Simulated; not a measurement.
Start from CdS in the zinc blende structure (space group F-43m, No. 216).

```xyz
2
Lattice="0.0000 2.9395 2.9395 2.9395 0.0000 2.9395 2.9395 2.9395 0.0000" Properties=species:S:1:pos:R:3 pbc="T T T"
S      4.4093     4.4093     4.4093
Cd     0.0000     0.0000     0.0000
```

Cartesian axes are those of the cell as printed.

Levels (PAW, earlier PAW set): r2SCAN (500 eV, scalar-relativistic without spin-orbit coupling); HSE06+SOC (420 eV, noncollinear with spin-orbit coupling).

Its gap is 1.54 eV with r2SCAN and 2.08 eV with HSE06+SOC.

Now apply this change: biaxial strain +0.76 %, plane normal [111], relaxed out of plane (Cartesian); in-plane vectors clamped, the third vector and the atoms free.

With r2SCAN the gap becomes 1.48 eV.

Question: If the HSE06+SOC correction stayed the same, what would the HSE06+SOC gap be, and what does the HSE06+SOC run give?

Answer: A rigid correction of +0.54 eV gives 2.02 eV. The HSE06+SOC run gives 2.03 eV, so the two effects roughly add.

Single points use the geometry relaxed with r2SCAN. Differences between runs with and without spin-orbit coupling are approximate. Whether these cells are dynamically stable was not tested.
